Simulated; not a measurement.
# WSi2, element substitutions

Take WSi₂ (space group I4/mmm, No. 139; a = 3.212 Å, c = 7.806 Å) as the base.

Each row replaces one element on all its sites; cell and atoms are relaxed.

Calculations: r2SCAN, no SOC, earlier PAW set.

| case | c/a ratio | shortest interatomic distance | density |
|---|---|---|---|
| base | 2.430 | 2.578 Å | 9.90 g/cm³ |
| W → Mo | 2.442 | 2.576 Å | 6.30 g/cm³ |
| Si → C | 1.974 | 1.432 Å | 12.51 g/cm³ |
| Si → P | 2.419 | 2.601 Å | 9.97 g/cm³ |

No phonon test of stability was made. As relaxed here, WC2 and WP2 are hypothetical phases, not in the database extracts checked. All final runs are without spin polarisation. WC2 changed shape or symmetry markedly on relaxing and may have left the parent's structure type. WP2 has a high density of states at the Fermi level and may be magnetic at this level.
